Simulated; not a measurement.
The parent structure is TlBr in the CsCl type structure (space group Pm-3m, No. 221; a = 4.053 Å). Axes: x, y, z lie along the cube axes.

Method: PBE (PAW; 420 eV plane waves; no SOC).

Modification: biaxial strain −1.67 %, plane normal [111], relaxed out of plane (Cartesian); in-plane vectors clamped, the third vector and the atoms free.

Problem. What happens to the in-plane stress?

Solution. The mean in-plane stress (compression positive) is +0.4 GPa.

Problem. Estimate the effect on the energy relative to the base.

Solution. The energy increases by 1.3 meV/atom.

Stability against distortions was not tested.
